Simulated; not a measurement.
The reference is ZnSiP₂ in the chalcopyrite structure (space group I-42d, No. 122; a = 5.419 Å, c = 10.540 Å). Axes: x, y, z lie along a, b, c of the conventional cell.

Modification: a pure shear with ε_xz = ε_zx = 0.0080; the atoms relax in the strained cell.

Level of theory: Kohn–Sham DFT with the PBE functional, run with PAW and 420 eV plane waves, without spin-orbit coupling.

Question: Give the band edges at the high-symmetry points of the new zone, measured from its valence-band maximum.

Answer: 
| point | valence edge (eV) | conduction edge (eV) |
|---|---|---|
| Γ | 0.00 | 1.33 |
| C | -0.59 | 1.64 |
| C₂ | -0.59 | 1.64 |
| Y₂ | -1.10 | 1.49 |
| M₂ | -0.80 | 2.69 |
| D | -0.90 | 2.53 |
| D₂ | -0.90 | 2.53 |
| A | -0.76 | 2.63 |
| L₂ | -0.53 | 1.80 |
| V₂ | -0.78 | 2.66 |

The gap is 1.33 eV, direct at Γ.

No phonon test of stability was made. k-point labels follow each cell's own Brillouin zone.
